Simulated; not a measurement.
## Al2CdS4, response to strain

The reference is Al₂CdS₄ (space group I-4, No. 82; a = 5.521 Å, c = 10.154 Å). Axes: x, y, z lie along a, b, c of the conventional cell.

Strains are applied to the cell and any free atomic positions relax.

Computed with plane-wave PAW DFT at the PBEsol level (unnamed code 420 eV), no spin-orbit coupling.

```tsv
variant	largest internal atomic displacement	shortest interatomic distance	smallest direct gap
base	–	2.261 Å	2.87 eV
tensor shear ε_xz = +1.60 %	0.043 Å	2.255 Å	2.77 eV
tensor shear ε_xz = +0.40 %	0.010 Å	2.260 Å	2.85 eV
tensor shear ε_xz = +0.80 %	0.021 Å	2.258 Å	2.83 eV
tensor shear ε_xz = +1.20 %	0.032 Å	2.257 Å	2.80 eV
```

No phonon test of stability was made.
